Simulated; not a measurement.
## Zone-centre phonon calculation of TiGe2 (Fm-3m, 3 atoms in the cell) at several settings

```
TiGe2
1.0
    0.00000     3.15312     3.15312
    3.15312     0.00000     3.15312
    3.15312     3.15312     0.00000
Ti Ge
1 2
Direct
  0.00000   0.00000   0.00000
  0.25000   0.25000   0.25000
  0.75000   0.75000   0.75000
```

Base: PBE. Its settings: basis.ecutwfc = 420 eV; kpoints.mp_grid.grid = 9 9 9; hamiltonian.xc = pbe; hamiltonian.pseudopotentials = {kind: paw} (the program's default PAW files); scf.occupations.method = methfessel_paxton; scf.occupations.width = 0.1 eV. Starting volume 20.90 Å³ per atom.

Each line gives the change from the base single point and the result:

- scf.convergence.dr2_threshold: default (1e-07 eV) → 0.0001 eV; phonons.method: default → dfpt: zone-centre frequencies (cm⁻¹; negative means imaginary) 0, 0, 0, 98, 98, 98, 160, 160, 160.
- kpoints.mp_grid.grid: 9 9 9 → 5 5 5; phonons.method: default → dfpt: zone-centre frequencies (cm⁻¹; negative means imaginary) 0, 0, 0, 72, 72, 72, 156, 156, 156.

The starting cell was generated: these elements placed on a structure prototype, without a prior relaxation; it need not be a known phase or ordering of this composition. Spin polarisation is off. In the base run, with a pressure of about -4 GPa the cell is away from its equilibrium volume at this level.

Frequencies belong to this unrelaxed cell, which is metallic at this level, so there is no LO-TO splitting. The two phonon runs differ in k-mesh and also in SCF threshold (0.0001 eV on the 9 9 9 mesh, the phonon default of 1e-11 eV on the 5 5 5 mesh). No denser mesh was run, so the lower optical triplet (98 against 72 cm⁻¹) isn't shown to be converged.

Keys are those of the program.
